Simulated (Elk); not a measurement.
Elk run on Li2O (Fm-3m, 3 atoms in the cell): self-consistent single point.

Method: PBE, all-electron FP-LAPW, Elk's shipped species files, APW+lo basis with extra local orbitals (Elk 10.2.4).

The change in words: lattice scaled by 0.98. Reference geometry:
```yaml
crystal:
  lattice:
    - [0.00000, 2.28078, 2.28078]
    - [2.28078, 0.00000, 2.28078]
    - [2.28078, 2.28078, 0.00000]
  atoms:
    - { symbol: Li, position: [0.75000, 0.75000, 0.75000] }
    - { symbol: Li, position: [0.25000, 0.25000, 0.25000] }
    - { symbol: O, position: [0.00000, 0.00000, 0.00000] }
```

Reference input (self-consistent single point, DFT, PBE, all-electron FP-LAPW, Elk's shipped species files, APW+lo basis with extra local orbitals): xctype = 20; rgkmax = 7.5; stype = 3; swidth = 0.000734986 Ha; ngridk = 6 6 6; gmaxvr = 16 1/bohr; nxlo = 2; lorbcnd = true; rmtscf = 0.97; lmaxi = 3. This run's input differs from it in these lines:

```diff
@@ -34,5 +34,5 @@
 avec
-    0.0000000000    2.2807830000    2.2807830000
-    2.2807830000    0.0000000000    2.2807830000
-    2.2807830000    2.2807830000    0.0000000000
+    0.0000000000    2.2351670000    2.2351670000
+    2.2351670000    0.0000000000    2.2351670000
+    2.2351670000    2.2351670000    0.0000000000
```

The program printed (abridged):

```
│ Self-consistent loop started │
│ Loop number : 1 │
 total energy                :     -94.5218562539
│ Loop number : 2 │
 total energy                :     -94.4263421371
RMS change in Kohn-Sham potential (target) :    23.42804825     (  0.1000000000E-05)
Absolute change in total energy (target)   :   0.9551411683E-01 (  0.1000000000E-03)
│ Loop number : 3 │
 total energy                :     -93.8603799657
RMS change in Kohn-Sham potential (target) :    18.93768844     (  0.1000000000E-05)
Absolute change in total energy (target)   :   0.5898407006     (  0.1000000000E-03)
│ Loop number : 4 │
   [... lines left out ...]
Absolute change in total energy (target)   :   0.5663064232E-04 (  0.1000000000E-03)
│ Loop number : 15 │
 total energy                :     -90.4670532199
RMS change in Kohn-Sham potential (target) :   0.6684096138E-05 (  0.1000000000E-05)
Absolute change in total energy (target)   :   0.1712332342E-04 (  0.1000000000E-03)
│ Loop number : 16 │
 total energy                :     -90.4670480116
RMS change in Kohn-Sham potential (target) :   0.5424690708E-06 (  0.1000000000E-05)
Absolute change in total energy (target)   :   0.9489055955E-05 (  0.1000000000E-03)
Convergence targets achieved

│ Loop number : 17 │

Energies :
 Fermi                       :     0.701380932474E-01
 total energy                :     -90.4670477461

Density of states at Fermi energy :   0.1360433538E-06
 (states/Hartree/unit cell)

Estimated indirect band gap :   0.1898392864
 from k-point      1 to k-point     13
Estimated direct band gap   :   0.2214597227
 at k-point      1

Charges :
 core                        :    2.000000000
 valence                     :    12.00000000
 interstitial                :    1.813745903
 muffin-tins (core leakage)
  species :    1 (Li)
   atom    1                 :    2.277342502     (   0.000000000    )
   atom    2                 :    2.277342502     (   0.000000000    )
  species :    2 (O)
   atom    1                 :    7.631569093     (  0.1687001672E-07)
 total in muffin-tins        :    12.18625410
 total calculated charge     :    14.01052794
 total charge                :    14.00000000
 error                       :   0.1052793945E-01

│ Self-consistent loop stopped │
```

The run converged in 17 iterations. The count includes the last loop, which Elk runs after its targets are met. Against the reference run the free energy rises by 22.1 meV/atom and the gap on the mesh goes from 5.060 to 5.166 eV.

The starting cell comes from a database of computed structures (which also holds hypothetical and non-ambient phases and stackings), without a prior relaxation at this level. Its lattice was rescaled by a random factor within 2.5 % of one. For this run, on top of that: lattice scaled by 0.98. Values depend on the basis (sphere radii, cutoffs, local orbitals), which need not be converged.
